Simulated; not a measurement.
Band offsets of ZnSe less BeTe at a (110) junction, both in the zinc blende type on the lattice of ZnSe, plain interfaces, from a 7/7 superlattice relaxed at PBE. Every level ran on that geometry; hybrids on coarser meshes.

Methods: PBE (plane waves to 420 eV, PAW); r2SCAN (plane waves to 500 eV, PAW); PBE with spin-orbit coupling (plane waves to 420 eV, PAW); HSE06 (plane waves to 420 eV, PAW); HSE06 with spin-orbit coupling (plane waves to 420 eV, PAW). Geometries and values that name no level are of the first. Values not marked SOC have no spin–orbit coupling. Its k-point mesh 6×4×1, Fermi–Dirac width 0.01 eV. HSE06 ran on meshes of its own (5×4×5, 4×3×1, 4×3×4); its edges and gaps are taken over the mesh and over extra points off it, mostly where PBE has its edges.

```
level                             valence offset (eV)  conduction offset (eV)  alignment
--------------------------------  -------------------  ----------------------  ---------
PBE                                             -0.62                   -1.44    type II
r2SCAN                                          -0.71                   -1.31    type II
PBE+SOC                                         -0.75                   -1.44    type II
HSE06 edges, PBE line-up                            ?                       ?          ?
HSE06                                               ?                       ?          –
HSE06+SOC edges, PBE+SOC line-up                    ?                       ?          ?
```

Task: Complete the blanks.

Result: 
- HSE06 edges, PBE line-up, valence offset (eV): -0.80
- HSE06 edges, PBE line-up, conduction offset (eV): -1.19
- HSE06 edges, PBE line-up, alignment: type II
- HSE06, valence offset (eV): -0.85
- HSE06, conduction offset (eV): -1.24
- HSE06+SOC edges, PBE+SOC line-up, valence offset (eV): -0.93
- HSE06+SOC edges, PBE+SOC line-up, conduction offset (eV): -1.18
- HSE06+SOC edges, PBE+SOC line-up, alignment: type II

Against the last row, PBE's valence offset differs by +0.31 eV and its conduction offset by -0.26 eV (PBE less that row).
